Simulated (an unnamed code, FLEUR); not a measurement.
An unnamed-code input for a self-consistent single point of Co₃Sn₂S₂ (R-3m, 7 atoms in the cell) (DFT, LDA (PW92), plane waves, PAW files made with PBE):

Unnamed-code input:
```yaml
crystal:
  lattice:
    - [2.68118000, 1.54798000, 4.33915700]
    - [-2.68118000, 1.54798000, 4.33915700]
    - [0.00000000, -3.09596000, 4.33915700]
  atoms:
    - { symbol: Co, position: [0.50000000, 0.00000000, 0.00000000], spin: 3.0 }
    - { symbol: Co, position: [0.00000000, 0.50000000, 0.00000000], spin: 3.0 }
    - { symbol: Co, position: [0.00000000, 0.00000000, 0.50000000], spin: 3.0 }
    - { symbol: Sn, position: [0.50000000, 0.50000000, 0.50000000] }
    - { symbol: Sn, position: [0.00000000, 0.00000000, 0.00000000] }
    - { symbol: S, position: [0.71953600, 0.71953600, 0.71953600] }
    - { symbol: S, position: [0.28046400, 0.28046400, 0.28046400] }
kpoints:
  mp_grid:
    grid: [4, 4, 4]
hamiltonian:
  xc: lda
  pseudopotentials:
    paw: { folder: ./paw }
    kind: paw
magnetization:
  spin_polarized: true
scf:
  occupations:
    method: fermi_dirac
    width: 0.136
output:
  forces: true
  eigenvalues: true
  stress: true
```

Translate this input to FLEUR.

One input that does it, except for the stress, which this FLEUR run does not give (other inputs would do too):

Input of the input generator:

```
Co3(SnS)2 FLAPW
&input film=f /
5.0666958994 2.9252582414 8.1998183418
-5.0666958994 2.9252582414 8.1998183418
-0.0000000000 -5.8505164829 8.1998183418
1.0
1.0 1.0 1.0

7
27 0.5000000000 -0.0000000000 -0.0000000000 : 3.00
27 -0.0000000000 0.5000000000 -0.0000000000 : 3.00
27 -0.0000000000 -0.0000000000 0.5000000000 : 3.00
50 0.5000000000 0.5000000000 0.5000000000 : 0.00
50 -0.0000000000 -0.0000000000 -0.0000000000 : 0.00
16 0.7195360000 0.7195360000 0.7195360000 : 0.00
16 0.2804640000 0.2804640000 0.2804640000 : 0.00

&comp jspins=2 /
&exco xctyp='vwn' /
&kpt div1=4 div2=4 div3=4 gamma=t /
&end /
```

```xml
<?xml version="1.0" encoding="UTF-8" standalone="no"?>
<fleurInput fleurInputVersion="0.39">
   <comment>
      Co3(SnS)2 FLAPW                                                                                     
   </comment>
   <calculationSetup>
      <cutoffs Kmax="4.2" Gmax="16.8" GmaxXC="16.8" numbands="0"/>
      <scfLoop itmax="80" minDistance="0.00001" maxIterBroyd="15" imix="Anderson" alpha="0.05" precondParam="0.0" spinf="2.0"/>
      <coreElectrons ctail="T" frcor="F" kcrel="0" coretail_lmax="0"/>
      <xcFunctional name="vwn" relativisticCorrections="F"/>
      <magnetism jspins="2"/>
      <soc l_soc="F" theta="0.0" phi="0.0" spav="F"/>
      <expertModes spex="0" secvar="F"/>
      <geometryOptimization l_f="T" forcealpha="1.0" forcemix="BFGS" epsdisp="0.00001" epsforce="0.00001"/>
      <ldaU l_linMix="F" mixParam="0.05" spinf="1.0"/>
   </calculationSetup>
   <cell>
      <bzIntegration valenceElectrons="85.0" mode="hist" fermiSmearingEnergy="0.00499791">
         <kPointListSelection listName="default-1"/>
         <!-- k-points included here -->
         <xi:include xmlns:xi="http://www.w3.org/2001/XInclude" href="kpts.xml"> </xi:include>
      </bzIntegration>
      <!-- symmetry operations included here -->
      <xi:include xmlns:xi="http://www.w3.org/2001/XInclude" href="sym.xml"> </xi:include>
      <bulkLattice scale="1.0">
         <bravaisMatrix>
            <row-1>    5.0666958994000000     2.9252582413999999     8.1998183418000004</row-1>
            <row-2>   -5.0666958994000000     2.9252582413999999     8.1998183418000004</row-2>
            <row-3>    0.0000000000000000    -5.8505164828999998     8.1998183418000004</row-3>
         </bravaisMatrix>
      </bulkLattice>
   </cell>
   <atomSpecies>
      <species name="Cobalt (Co3.000" element="Co" atomicNumber="27">
         <mtSphere radius="2.29" gridPoints="791" logIncrement="0.015"/>
         <atomicCutoffs lmax="8" lnonsphr="6"/>
         <electronConfig flipSpins="F">
            <coreConfig>(1s1/2) (2s1/2) (2p1/2) (2p3/2) (3s1/2)</coreConfig>
            <valenceConfig>(3p1/2) (3p3/2) (4s1/2) (3d3/2) (3d5/2)</valenceConfig>
            <stateOccupation state="(3d3/2)" spinUp="2.0" spinDown="0.8"/>
            <stateOccupation state="(3d5/2)" spinUp="3.0" spinDown="1.2"/>
         </electronConfig>
         <energyParameters s="4" p="4" d="3" f="4"/>
         <lo type="SCLO" l="1" n="3" eDeriv="0"/>
      </species>
      <species name="Tin (Sn)" element="Sn" atomicNumber="50">
         <mtSphere radius="2.41" gridPoints="833" logIncrement="0.016"/>
         <atomicCutoffs lmax="10" lnonsphr="8"/>
         <electronConfig flipSpins="F">
            <coreConfig>(1s1/2) (2s1/2) (2p1/2) (2p3/2) (3s1/2) (3p1/2) (3p3/2) (4s1/2) (3d3/2) (3d5/2) (4p1/2) (4p3/2)</coreConfig>
            <valenceConfig>(5s1/2) (4d3/2) (4d5/2) (5p1/2) (5p3/2)</valenceConfig>
            <stateOccupation state="(5p1/2)" spinUp="0.3333333333" spinDown="0.3333333333"/>
            <stateOccupation state="(5p3/2)" spinUp="0.6666666667" spinDown="0.6666666667"/>
         </electronConfig>
         <energyParameters s="5" p="5" d="5" f="4"/>
         <lo type="SCLO" l="2" n="4" eDeriv="0"/>
      </species>
      <species name="Sulfur (S)" element="S" atomicNumber="16">
         <mtSphere radius="1.49" gridPoints="517" logIncrement="0.022"/>
         <atomicCutoffs lmax="6" lnonsphr="4"/>
         <electronConfig flipSpins="F">
            <coreConfig>(1s1/2) (2s1/2) (2p1/2) (2p3/2)</coreConfig>
            <valenceConfig>(3s1/2) (3p1/2) (3p3/2)</valenceConfig>
            <stateOccupation state="(3p1/2)" spinUp="0.6666666667" spinDown="0.6666666667"/>
            <stateOccupation state="(3p3/2)" spinUp="1.333333333" spinDown="1.333333333"/>
         </electronConfig>
         <energyParameters s="3" p="3" d="3" f="4"/>
      </species>
   </atomSpecies>
   <atomGroups>
      <atomGroup species="Cobalt (Co3.000">
         <relPos label="                   1">1.000/2.000 .0000000000 .0000000000</relPos>
         <relPos label="                   2">.0000000000 1.000/2.000 .0000000000</relPos>
         <relPos label="                   3">.0000000000 .0000000000 1.000/2.000</relPos>
         <force calculate="T" relaxXYZ="TTT"/>
      </atomGroup>
      <atomGroup species="Tin (Sn)">
         <relPos label="                   4">1.000/2.000 1.000/2.000 1.000/2.000</relPos>
         <force calculate="T" relaxXYZ="TTT"/>
      </atomGroup>
      <atomGroup species="Tin (Sn)">
         <relPos label="                   5">.0000000000 .0000000000 .0000000000</relPos>
         <force calculate="T" relaxXYZ="TTT"/>
      </atomGroup>
      <atomGroup species="Sulfur (S)">
         <relPos label="                   6">-.2804640000 -.2804640000 -.2804640000</relPos>
         <relPos label="                   7">.2804640000 .2804640000 .2804640000</relPos>
         <force calculate="T" relaxXYZ="TTT"/>
      </atomGroup>
   </atomGroups>
   <output dos="F" band="F" slice="F">
      <checks vchk="F" cdinf="F"/>
      <bandDOS minEnergy="-.5*Htr" maxEnergy="0.5*Htr" sigma="0.015" storeEVData="T"/>
      <vacuumDOS vacdos="F" integ="F" star="F" nstars="0" locx1="0.0" locy1="0.0" locx2="0.0" locy2="0.0" nstm="0" tworkf="0.0"/>
      <unfoldingBand unfoldBand="F" supercellX="1" supercellY="1" supercellZ="1"/>
      <plotting iplot="0" polar="F">
         <plot TwoD="T" vec1="  1.0  0.0  0.0" vec2="  0.0  1.0  0.0" vec3="  0.0  0.0  1.0" zero="  0.0  0.0  0.0" file="plot"/>
      </plotting>
      <chargeDensitySlicing numkpt="0" minEigenval="0.0" maxEigenval="0.0" nnne="0" pallst="F"/>
      <specialOutput eonly="F"/>
      <magneticCircularDichroism mcd="F" energyLo="-10.0" energyUp="0.0"/>
   </output>
  <!-- We include the file relax.xml here to enable relaxations (see documentation) -->
  <xi:include xmlns:xi="http://www.w3.org/2001/XInclude" href="relax.xml"> <xi:fallback/> </xi:include>
</fleurInput>
```

Basis settings and potentials, where a program has them, do not carry over. This input uses DFT, LDA (Vosko-Wilk-Nusair), all-electron FLAPW (FLEUR), scalar-relativistic valence. LDA parametrisations can differ slightly between programs.

The starting cell comes from a database of computed structures (which also holds hypothetical and non-ambient phases and stackings), without a prior relaxation at this level.
